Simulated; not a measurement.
System: CoSn (P6/mmm, No. 191). Method: HSE06 (plane waves, PAW).

Run with plane-wave cutoff 500 eV, 6×6×6 k mesh, Fermi–Dirac smearing 0.1 eV, spin-polarised with parallel moments, scalar-relativistic PAW data made under PBE.

Cell (relaxed with r²SCAN):

Space group P6/mmm (No. 191); a = b = 5.238 Å, c = 4.196 Å, α = β = 90.00°, γ = 120.00°

| atom | site | symmetry | x | y | z |
|---|---|---|---|---|---|
| Co | 3f | mmm | 0.0000 | 0.5000 | 0.0000 |
| Sn | 1a | 6/mmm | 0.0000 | 0.0000 | 0.0000 |
| Sn | 2d | -6m2 | 0.3333 | 0.6667 | 0.5000 |

### Question
Give the computed magnetic moment (largest site, within a sphere).

### Answer

- magnetic moment (largest site, within a sphere) = 1.06 μB

The run finds no gap.

Note: real CoSn is a paramagnet without ordered moments, so the ferromagnetic state here is not the measured one; the magnetic order was assumed, not searched for; hybrids on metals are sensitive to the k mesh and can open a false gap; the moments ended far under their starting size, a low-moment state that need not be the lowest; cell and atoms aren't relaxed at this level (pressure 4.7 GPa).

Moments are spin moments.

Spin–orbit coupling is not included.

Computed values are for the static lattice.

The result took roughly 50 core-minutes.
